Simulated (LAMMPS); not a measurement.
Quenches at 1e+13 K/s across the composition of Si (diamond structure) with a share x of Si sites Ge; each row starts from its own melt temperature.

Computed with classical MD, pair style tersoff, file SiCGe.tersoff (SiCGe.tersoff-Si(D)-Ge); code LAMMPS.

```tsv
x	density	state
0.1	2.59 g/cm³ (one sample)	glass
0.25	3.10 g/cm³ (one sample)	glass
0.5	3.84 g/cm³ (one sample)	glass
```
